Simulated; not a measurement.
Start of a relaxation of fluorite-type NiSi2 (1 1 1) on silicon (1 1 1) (film strained to the substrate, faces as cut), prepared with a machine-learned potential:

```yaml
crystal:
  lattice:
    - [3.86787, 0.00000, -0.05364]
    - [1.93394, 3.34968, -0.03915]
    - [0.45539, 0.18626, 25.43823]
  atoms:
    - { symbol: Si, position: [0.05428, 0.81330, 0.07276] }
    - { symbol: Si, position: [0.71910, 0.47809, 0.04246] }
    - { symbol: Si, position: [0.39617, 0.15661, 0.19671] }
    - { symbol: Si, position: [0.06269, 0.82361, 0.16566] }
    - { symbol: Si, position: [0.72989, 0.48960, 0.32030] }
    - { symbol: Si, position: [0.39715, 0.15697, 0.28934] }
    - { symbol: Si, position: [0.05962, 0.81643, 0.44432] }
    - { symbol: Si, position: [0.72771, 0.48546, 0.41331] }
    - { symbol: Si, position: [0.38053, 0.13512, 0.56744] }
    - { symbol: Si, position: [0.04911, 0.80418, 0.53737] }
    - { symbol: Ni, position: [0.67894, 0.43518, 0.68730] }
    - { symbol: Ni, position: [0.00819, 0.76006, 0.80383] }
    - { symbol: Ni, position: [0.35404, 0.10515, 0.92141] }
    - { symbol: Si, position: [0.35025, 0.10532, 0.66016] }
    - { symbol: Si, position: [0.00879, 0.76477, 0.71225] }
    - { symbol: Si, position: [0.67513, 0.42820, 0.77769] }
    - { symbol: Si, position: [0.34365, 0.09434, 0.83150] }
    - { symbol: Si, position: [0.01665, 0.76544, 0.89645] }
    - { symbol: Si, position: [0.68983, 0.44135, 0.94938] }
```

All values below come from PBE (plane waves to 420 eV, PAW). Scalar-relativistic, without spin–orbit coupling; the runs are not spin-polarised. Its k-point mesh 9×9×1, Fermi–Dirac width 0.05 eV.

Held fixed: cell quantities a, b, gamma; free forces relaxed under 0.04 eV/Å.

What does it relax into, and how much energy is released?

The energy falls by 0.229 eV, and the atoms line up on threefold axes, as in a trigonal stack. Small sideways offsets left by the loose force threshold lower the detected space group to Cm.

```yaml
crystal:
  lattice:
    - [3.86776, -0.00004, -0.06131]
    - [1.93379, 3.34963, -0.04907]
    - [0.41026, 0.14144, 25.82265]
  atoms:
    - { symbol: Si, position: [0.03761, 0.79326, 0.07541] }
    - { symbol: Si, position: [0.70425, 0.45989, 0.04514] }
    - { symbol: Si, position: [0.37080, 0.12644, 0.19771] }
    - { symbol: Si, position: [0.03748, 0.79310, 0.16721] }
    - { symbol: Si, position: [0.70412, 0.45986, 0.31999] }
    - { symbol: Si, position: [0.37081, 0.12654, 0.28947] }
    - { symbol: Si, position: [0.03709, 0.79289, 0.44223] }
    - { symbol: Si, position: [0.70378, 0.45958, 0.41174] }
    - { symbol: Si, position: [0.37031, 0.12609, 0.56430] }
    - { symbol: Si, position: [0.03703, 0.79281, 0.53403] }
    - { symbol: Ni, position: [0.70298, 0.45878, 0.68828] }
    - { symbol: Ni, position: [0.03597, 0.79145, 0.80471] }
    - { symbol: Ni, position: [0.37055, 0.12604, 0.92115] }
    - { symbol: Si, position: [0.36960, 0.12540, 0.65552] }
    - { symbol: Si, position: [0.03627, 0.79206, 0.71031] }
    - { symbol: Si, position: [0.70267, 0.45817, 0.77637] }
    - { symbol: Si, position: [0.36941, 0.12489, 0.83304] }
    - { symbol: Si, position: [0.03718, 0.79267, 0.89909] }
    - { symbol: Si, position: [0.70381, 0.45928, 0.95392] }
```
